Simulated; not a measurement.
Surface energy of the (0001) surface of WC-type WN in its 1x1 cell (cut with top plane N, bottom plane W), outermost plane spacing 1.45 Å in the ideal cut, worked from total energies, which count from the potentials' own zero.

These are PBE (plane waves to 420 eV, PAW) values and carry that method's errors.

Slab: 8 atoms, N4W4, 10.2 Å thick at the start (thin: gaps and levels are the slab's own); k 15x15x1, smearing 0.1 eV, dipole-corrected; all atoms relaxed; held to the start's symmetry, so lower structures may exist; no spin, no spin-orbit, no U.

| quantity | value |
|---|---|
| slab, N4W4 | -43074.6924 eV |
| bulk cell, NW, on the slab's in-plane mesh | -10768.9729 eV |
| area of one face | 7.124 Å² |

Task: What surface energy follows, as the mean over the slab's two faces?

Result: the slab holds N = 4 bulk cells, so E(slab) − N·E(bulk) = 1.199 eV. Divided by 2A = 14.25 Å² this is 84.2 meV/Å², and with 1 eV/Å² = 16.02 J/m², γ = 1.35 J/m².
